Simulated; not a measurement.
# MoSi2, response to strain

Take MoSi$_{2}$ (space group I4/mmm, No. 139; relaxed with 0.1 eV smearing) as the base.

```yaml
crystal:
  lattice:
    - [-1.60843, 1.60843, 3.93738]
    - [1.60843, -1.60843, 3.93738]
    - [1.60843, 1.60843, -3.93738]
  atoms:
    - { symbol: Mo, position: [0.00000, 0.00000, 0.00000] }
    - { symbol: Si, position: [0.33507, 0.33507, 0.00000] }
    - { symbol: Si, position: [0.66493, 0.66493, 0.00000] }
```

Cartesian axes are those of the cell as printed.

Strains are applied to the cell and any free atomic positions relax; under biaxial strain the out-of-plane vector relaxes too; under stress the whole cell relaxes.

The values are results of DFT with PBE, PAW potentials and a 420 eV plane-wave cutoff, without spin-orbit coupling, earlier PAW set, not measurements.

Notes on the quantities. energy relative to the base: free energy F; pressure: mean of the normal stresses, compression positive.

| case | energy relative to the base | pressure | shortest interatomic distance | space group |
|---|---|---|---|---|
| base | 0 meV/atom | 0.0 GPa | 2.598 Å | I4/mmm (No. 139) |
| biaxial strain +0.60 %, plane normal [001], relaxed out of plane | +1.4 meV/atom | -1.8 GPa | 2.591 Å | I4/mmm (No. 139) |
| biaxial strain +1.53 %, plane normal [001], relaxed out of plane | +9.0 meV/atom | -4.5 GPa | ? | I4/mmm (No. 139) |
| isotropic strain −4.70 % | +0.204 eV/atom | 40.8 GPa | 2.501 Å | I4/mmm (No. 139) |
| isotropic strain −3.12 % | +85 meV/atom | 24.1 GPa | 2.536 Å | I4/mmm (No. 139) |
| uniaxial strain ε_xx = −1.64 % | ? | 3.4 GPa | 2.601 Å | Immm (No. 71) |
| uniaxial strain ε_xx = +2.38 % | +9.0 meV/atom | ? | 2.593 Å | Immm (No. 71) |
| tensor shear ε_yz = −1.29 % | +5.5 meV/atom | 0.1 GPa | 2.598 Å | C2/m (No. 12) |
| uniaxial stress, 1 GPa tension along z | +0.1 meV/atom | – | 2.603 Å | I4/mmm (No. 139) |
| tensor shear ε_yz = +0.98 % | +3.1 meV/atom | 0.1 GPa | 2.598 Å | C2/m (No. 12) |

Task: Complete the table.

Result: 
- biaxial strain +1.53 %, plane normal [001], relaxed out of plane, shortest interatomic distance: 2.580 Å
- uniaxial strain ε_xx = −1.64 %, energy relative to the base: +4.6 meV/atom
- uniaxial strain ε_xx = +2.38 %, pressure: -4.3 GPa

Beyond what the load breaks, stability against distortions was not tested. The final runs are not spin-polarised.
